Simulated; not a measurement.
Response to strain in MgSe

Start from MgSe in the rock salt structure (space group Fm-3m, No. 225; a = 5.450 Å). Axes: x, y, z lie along the cube axes.

Strains are applied to the cell and any free atomic positions relax; under biaxial strain the out-of-plane vector relaxes too.

Calculations: plane-wave PAW DFT at the PBEsol level (unnamed code 420 eV), scalar-relativistic without spin-orbit coupling.

Notes on the quantities. in-plane stress: mean in-plane stress (compression positive).

```json
[
 {"change": "base", "electron mass": "0.49 mₑ along k, 0.23 mₑ across (at X)", "smallest direct gap": "2.50 eV", "in-plane stress": "–", "gap character": "–", "ratio −ε⊥/ε∥": "–"},
 {"change": "biaxial strain −3.00 %, plane normal [001], relaxed out of plane", "electron mass": "0.47 mₑ along k, 0.24 mₑ across (at X)", "smallest direct gap": "2.67 eV", "in-plane stress": "+5.2 GPa", "gap character": "indirect, Γ → X", "ratio −ε⊥/ε∥": "0.56"},
 {"change": "biaxial strain −2.50 %, plane normal [001], relaxed out of plane", "electron mass": "0.47 mₑ along k, 0.24 mₑ across (at X)", "smallest direct gap": "2.64 eV", "in-plane stress": "+4.2 GPa", "gap character": "indirect, Γ → X", "ratio −ε⊥/ε∥": "0.56"},
 {"change": "biaxial strain −1.50 %, plane normal [001], relaxed out of plane", "electron mass": "0.48 mₑ along k, 0.24 mₑ across (at X)", "smallest direct gap": "2.58 eV", "in-plane stress": "+2.4 GPa", "gap character": "indirect, Γ → X", "ratio −ε⊥/ε∥": "0.55"},
 {"change": "biaxial strain −1.00 %, plane normal [001], relaxed out of plane", "electron mass": "0.48 mₑ along k, 0.24 mₑ across (at X)", "smallest direct gap": "2.55 eV", "in-plane stress": "+1.5 GPa", "gap character": "indirect, Γ → X", "ratio −ε⊥/ε∥": "0.55"},
 {"change": "biaxial strain −0.50 %, plane normal [001], relaxed out of plane", "electron mass": "0.48 mₑ along k, 0.24 mₑ across (at X)", "smallest direct gap": "2.53 eV", "in-plane stress": "+0.7 GPa", "gap character": "indirect, Γ → X", "ratio −ε⊥/ε∥": "–"},
 {"change": "biaxial strain +1.00 %, plane normal [001], relaxed out of plane", "electron mass": "0.47 mₑ along k, 0.24 mₑ across (at X)", "smallest direct gap": "2.38 eV", "in-plane stress": "-1.3 GPa", "gap character": "indirect, Γ → M", "ratio −ε⊥/ε∥": "0.52"},
 {"change": "biaxial strain +1.50 %, plane normal [001], relaxed out of plane", "electron mass": "0.46 mₑ along k, 0.24 mₑ across (at X)", "smallest direct gap": "2.32 eV", "in-plane stress": "-1.9 GPa", "gap character": "indirect, Γ → M", "ratio −ε⊥/ε∥": "0.52"},
 {"change": "biaxial strain +2.00 %, plane normal [001], relaxed out of plane", "electron mass": "0.45 mₑ along k, 0.25 mₑ across (at X)", "smallest direct gap": "___", "in-plane stress": "-2.5 GPa", "gap character": "indirect, Γ → M", "ratio −ε⊥/ε∥": "0.51"},
 {"change": "biaxial strain +3.00 %, plane normal [001], relaxed out of plane", "electron mass": "0.43 mₑ along k, 0.25 mₑ across (at X)", "smallest direct gap": "2.15 eV", "in-plane stress": "___", "gap character": "indirect, Γ → M", "ratio −ε⊥/ε∥": "0.51"}
]
```

Q: Some entries are withheld; estimate them.

A: 
- biaxial strain +2.00 %, plane normal [001], relaxed out of plane, smallest direct gap: 2.27 eV
- biaxial strain +3.00 %, plane normal [001], relaxed out of plane, in-plane stress: -3.5 GPa

Effective masses come from finite differences of ±0.01 Å⁻¹. Along k means along the line from Γ to the band edge. No phonon test of stability was made. k-point labels under gap character follow each cell's own Brillouin zone, while the X beside the electron masses is the cubic crystal's label. The M of the stretched cells is the cubic X point along z.
